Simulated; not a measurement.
## BaZrO3: stress against strain

BaZrO3 (cubic perovskite, Pm-3m, 15.107 Å³/atom at rest) under an equal strain ε in the (001) plane with the normal axis free, as in a coherent film. PBE in a plane-wave DFT program (PAW, default set), 420 eV, 8×8×8 Γ-centred mesh, Fermi-Dirac smearing 0.05 eV; ions are relaxed within the symmetry of each cell. Stress is positive for a compressed cell.

Here s stands for strain and y for stress xx.

| strain (%) | stress xx (GPa) |
|---|---|
| -1.20 | 4.19 |
| -0.60 | 2.03 |
| 0.00 | 0.01 |
| 0.60 | -1.89 |
| 1.20 | -3.67 |
| 3.00 | ? |

Q: Fit y against s with a straight line, and predict the withheld value at s = 3.00.

A: Means: s 0, y 0.134. About the means, the sum of products is -11.784 and the sum of squares of s is 3.6000; the slope is their ratio. Least squares gives y = 0.134 - 3.2733·s. Residuals (row less fit): 0.128, -0.068, -0.124, -0.060, 0.124; standard error 0.136 (degrees of freedom: 3). The slope gives the biaxial elastic modulus of this plane = 327 ± 7 GPa. At the withheld row, y = 0.134 - 3.2733 × 3.0 = -9.686 GPa. The calculation gives -8.35 GPa, 1.336 GPa above the prediction (10.7 % of the range of y with the withheld row counted in). The row lies outside the fitted rows, so this is an extrapolation. From the scatter of the fitted rows alone, a prediction at this place has a standard error of 0.261 GPa, so the miss is 5.1 times that.

One order more, fitted to all 11 runs of the series, follows each within 0.05, so the miss is the next term of a smooth law. The primitive cell can neither tilt nor turn polar against its symmetry, as such crystals can under strain. Rows are the converged runs of the series near zero and its far end; series whose fitted rows scatter by over a few per cent of the range, as at a crossing or softening among them, aren't shown in this form. Most that stay on the fit to the last digits aren't either.
